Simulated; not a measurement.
```xyz
18
Lattice="4.0467 0.0000 0.0000 -2.0233 3.5045 0.0000 0.0000 0.0000 31.6362" Properties=species:S:1:pos:R:3 pbc="T T T"
Cu     0.0000     0.0000     0.0768
Br     0.0000     0.0000     2.5329
Cu     0.0000     2.3364     3.3683
Br     0.0000     2.3364     5.8374
Cu     2.0233     1.1682     6.6792
Br     2.0233     1.1682     9.1461
Cu     0.0000     0.0000     9.9906
Br     0.0000     0.0000    12.4560
Cu     0.0000     2.3364    13.3534
I      0.0000     2.3364    15.9334
Cu     2.0233     1.1682    17.0390
I      2.0233     1.1682    19.6148
Cu     0.0000     0.0000    20.7155
I      0.0000     0.0000    23.2924
Cu     0.0000     2.3364    24.3930
I      0.0000     2.3364    26.9700
Cu     2.0233     1.1682    28.0686
I      2.0233     1.1682    30.6457
```

These are PBE (plane waves to 420 eV, PAW) values and carry that method's errors. Scalar-relativistic, without spin–orbit coupling; PBE gaps are too small against experiment; with elements this heavy it can move edges by tenths of an eV. Its k-point mesh 9×9×1, Fermi–Dirac width 0.01 eV.

**Question.** This cell holds two materials in layers. Name them, and give its gap and band alignment.

**Answer.** A (111) superlattice of 4 double layers of CuBr and 5 of CuI (both in the zinc blende type), in-plane lattice that of CuBr; the cell holds Cu9Br4I5. Offsets are the edge of CuI less that of CuBr.
- strain of bulk CuI held on this lattice, in plane and along the normal: -5.87 %, then +4.85 %
- PBE gap of the superlattice over the mesh and listed points off it: 0.49 eV
- slope of the mean potential energy in CuBr: +2.0 MV/cm × e
- slope of the mean potential energy in CuI: -0.8 MV/cm × e
- valence offset, CuI less CuBr (PBE): +0.25 eV
